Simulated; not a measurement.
The parent structure is Y in the hcp (Mg type) structure (space group P6_3/mmc, No. 194; a = 3.599 Å, c = 5.587 Å).

Computed with PBEsol, PAW, 420 eV (without spin-orbit coupling).

One change was made to it. Results:

```tsv
quantity	base	after
c/a ratio	1.552	1.635
density	4.71 g/cm³	3.94 g/cm³
```

**Question.** Which of these changes matches the shifts?
A. Y → Cr
B. Y → Sr
C. Y → Ba

**Answer.** C, Y → Ba. For comparison, the c/a ratio in the other runs: Y → Sr gives 1.643; Y → Cr gives 1.789.

Whether these cells are dynamically stable was not tested. Ba is bcc at room temperature and ambient pressure; its hcp form is known under pressure, while the cell here was relaxed at zero pressure. Seeded moments were not kept for Y → Cr. The final runs are not spin-polarised. Real Cr is antiferromagnetic at low temperature and ambient pressure, an order that this cell doesn't hold. This is not the structure that Sr has at room temperature and ambient pressure. This is not the structure that Cr has at room temperature and ambient pressure.
